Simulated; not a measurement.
Consider the energy of cell A over Ru (hcp) and Co (hcp). Reaction: 6 Ru (hcp) + 6 Co (hcp) → cell A. A negative value means that the right-hand side lies lower. The value is per atom of the right-hand side.

Cell A: a periodic stack of composition Co6Ru6, 10.24 g/cm³, strained in plane, with a, b and their angle held at those of Ru (hcp, P6₃/mmc); spin state with PBE: moments up on 3 and down on 3 atoms, net moment 0.0 μB a cell, k-point mesh 20×20×2.
```xyz
12
Lattice="2.7218 0.0000 0.0000 -1.3609 2.3571 0.0000 0.0000 0.0000 24.2668" Properties=species:S:1:pos:R:3 pbc="T T T"
Co     0.0000     0.0000    -0.0770
Co     0.0000     1.5714     1.8171
Co     0.0000     0.0000     3.7112
Ru     0.0000     1.5714     5.7646
Ru     0.0000     0.0000     7.8838
Ru     0.0000     1.5714    10.0030
Co     0.0000     0.0000    12.0564
Co     0.0000     1.5714    13.9505
Co     0.0000     0.0000    15.8446
Ru     0.0000     1.5714    17.8980
Ru     0.0000     0.0000    20.0172
Ru     0.0000     1.5714    22.1364
```
Directions of the spins with PBE, in the order of the atoms (0 for none): + + + 0 0 0 - - - 0 0 0.

Reference: Ru (hcp, P6₃/mmc), 2 atoms in the cell, the relaxed perfect crystal repeated, atoms not moved again; spin state with PBE: run without spin, k-point mesh 20×20×11 on the run's own vectors.

Reference: Co (hcp, P6₃/mmc), 2 atoms in the cell; spin state with PBE: parallel moments, net moment 3.2 μB a cell, k-point mesh 30×30×16 on the run's own vectors. Conventional cell: a = b = 2.4934 Å, c = 4.0370 Å, α = β = 90.00°, γ = 120.00°.

Plane-wave PAW calculations with the program, its PAW set soft_1, cutoff 420 eV, 500 eV for r2SCAN. The structures are at rest with PBE, within the held lattices; other levels are single points on them. Neutral cells; Fermi-Dirac smearing of at most 0.10 eV in the solids, energies taken to zero width. The lattices are those relaxed with PBE or held as stated, so at other levels the solids can be strained, which adds to the spread. A dispersion term (D3(BJ), or D4 for r2SCAN) was computed beside these levels and is taken off wherever the name lacks it. Space groups of crystals are read within 0.01 Å. Static lattices, no vibrational contributions. No structure search was made; lower ones may exist. No search over spin orders was made beyond those shown. Values are for these cell sizes. The state moves with the level: Co (hcp) has a net moment of 3.5 μB with r2SCAN and 3.2 μB with PBE. Cell A has symmetry P-6m2 within 0.02 Å and got no random move, so less symmetric positions, which may lie lower, weren't tried.

Q: Give the value at the level r2SCAN.

A: 144 meV/atom, for 6 Ru (hcp) + 6 Co (hcp) → cell A.

Q: How does the value move with the functional?

A: 
```csv
Functional,value (meV/atom),less r2SCAN
PBE,119,-25
```

The levels shown span 25 meV/atom, from PBE (119) to r2SCAN (144).
